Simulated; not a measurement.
## Response to strain in TiC

Take TiC in the rock salt structure (space group Fm-3m, No. 225; relaxed with 0.1 eV smearing) as the base.

```
TiC
1.0
    0.00000     2.16636     2.16636
    2.16636     0.00000     2.16636
    2.16636     2.16636     0.00000
C Ti
1 1
Direct
  0.00000   0.00000   0.00000
  0.50000   0.50000   0.50000
```

Cartesian axes are those of the cell as printed.

Strains are applied to the cell and any free atomic positions relax.

Computed with PBE (plane waves to 420 eV, PAW, spin-orbit coupling left out), earlier PAW set.

Candidates:
(a) uniaxial strain ε_zz = −1.73 %
(b) isotropic strain +5.04 %
(c) uniaxial strain ε_xx = −0.83 %
(d) isotropic strain −5.76 %
(e) isotropic strain +1.45 %

Notes on the quantities. energy relative to the base: free energy F.

Question: Order them by energy relative to the base, lowest first.

Answer: (c) uniaxial strain ε_xx = −0.83 % (+1.1 meV/atom), (a) uniaxial strain ε_zz = −1.73 % (+5.2 meV/atom), (e) isotropic strain +1.45 % (+14 meV/atom), (b) isotropic strain +5.04 % (+156 meV/atom), (d) isotropic strain −5.76 % (+0.283 eV/atom)

No phonon test of stability was made. All final runs are without spin polarisation.

The program is a quantum-chemistry and plane-wave code.
